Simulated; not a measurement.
The reference is Be$_{2}$C (space group Fm-3m, No. 225; a = 4.3106 Å). Axes: x, y, z lie along the cube axes.

Calculations: PBEsol, without spin-orbit coupling.

Modification: uniaxial strain ε_zz = −2.50 %, all other strain components held at zero; the atoms relax in the strained cell.

Problem. Predict the stress tensor and what it implies for the stiffness.

Solution. Stress of the strained cell less that of the base (GPa, compression positive):
```
   0.61    0.00    0.00
   0.00    0.61    0.00
   0.00    0.00   15.24
```

Then −Δσ_ii/ε with ε = -0.0250 gives secant stiffness values (nonlinear terms included at this strain): C33 ≈ 610 GPa, C13 ≈ 24 GPa and C23 ≈ 24 GPa.

As a check, the harmonic strain energy −½ V₀ Δσ:ε is 7.9 meV/atom; the computed energy rise is 7.8 meV/atom.

No phonon test of stability was made.
